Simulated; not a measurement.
Base system: Cs in the bcc (W type) structure (space group Im-3m, No. 229; relaxed with 0.1 eV smearing).

```
CELL_PARAMETERS angstrom
     -3.08062     3.08062     3.08062
      3.08062    -3.08062     3.08062
      3.08062     3.08062    -3.08062
ATOMIC_POSITIONS crystal
  Cs 0.00000 0.00000 0.00000
```

Cartesian axes are those of the cell as printed.

Calculations: PBE, no spin-orbit coupling.

Now apply this change: a pure shear with ε_xy = ε_yx = 0.0057, atoms relaxed at fixed cell.

What does the calculation give for the stress after the change?

The stress (xx, yy, zz, yz, xz, xy; compression positive) is (0.0, 0.0, 0.0, 0.0, 0.0, 0.0) GPa.

What happens to the energy relative to the base?

The energy stays essentially unchanged.

The cells carry an imposed strain or load. Stability against distortions was not tested. All final runs are without spin polarisation.
